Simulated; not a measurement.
Relaxed 64-atom cells of (Al,Ga)As in the zinc blende type, of low symmetry and near-random order, with the end members in the same type and cell. Left out are ordered and sheared cells and those that changed their type; one cell stands for each fraction.

The numbers are results of PBE (plane waves to 420 eV, PAW), not measurements. No spin–orbit coupling; PBE gaps are too small against experiment.

```
cell      fraction of Ga  mixing enthalpy (meV a mixed site)
--------  --------------  ----------------------------------
AlAs                   0                                   0
Al7GaAs8          0.1250                                   2
Al3GaAs4          0.2500                                   4
AlGaAs2           0.5000                                   7
GaAs                   1                                   0
```

The mixing enthalpy is positive but small in all three mixed cells, at most 7 meV a mixed site.
